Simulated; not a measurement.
## Response to strain in GaAs

The reference is GaAs in the zinc blende structure (space group F-43m, No. 216; a = 5.603 Å). Axes: x, y, z lie along the cube axes.

Strains are applied to the cell and any free atomic positions relax; under biaxial strain the out-of-plane vector relaxes too.

Computed with LDA, spin-orbit coupling left out.

Candidates:
(a) biaxial strain +0.83 %, plane normal [111], relaxed out of plane
(b) biaxial strain +2.08 %, plane normal [111], relaxed out of plane
(c) biaxial strain −2.08 %, plane normal [111], relaxed out of plane
(d) biaxial strain −2.50 %, plane normal [111], relaxed out of plane

Task: Order them by out-of-plane strain, highest first.

Result: (d) biaxial strain −2.50 %, plane normal [111], relaxed out of plane (+1.22 %), (c) biaxial strain −2.08 %, plane normal [111], relaxed out of plane (+1.01 %), (a) biaxial strain +0.83 %, plane normal [111], relaxed out of plane (-0.37 %), (b) biaxial strain +2.08 %, plane normal [111], relaxed out of plane (-0.92 %)

Stability against distortions was not tested.
